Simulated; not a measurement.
The parent structure is CdSiP$_{2}$ in the chalcopyrite structure (space group I-42d, No. 122; a = 5.644 Å, c = 10.500 Å). Axes: x, y, z lie along a, b, c of the conventional cell.

The values are results of PBEsol, PAW, 420 eV (no spin-orbit coupling), earlier PAW set, not measurements.

The change: the cell is scaled by 0.9902 in all directions, atoms relaxed at fixed cell.

Q: Predict the stress tensor and what it implies for the stiffness.

A: Stress of the strained cell less that of the base (GPa, compression positive):
```
   2.65    0.00    0.00
   0.00    2.65    0.00
   0.00    0.00    2.55
```

Then B = −ΔP/(ΔV/V₀) with ΔV/V₀ = -0.0291 gives secant stiffness values (nonlinear terms included at this strain): B (at held cell shape, above the free-shape value) ≈ 90 GPa.

As a check, the harmonic strain energy −½ V₀ Δσ:ε is 5.0 meV/atom; the computed energy rise is 4.8 meV/atom.

Stability against distortions was not tested.
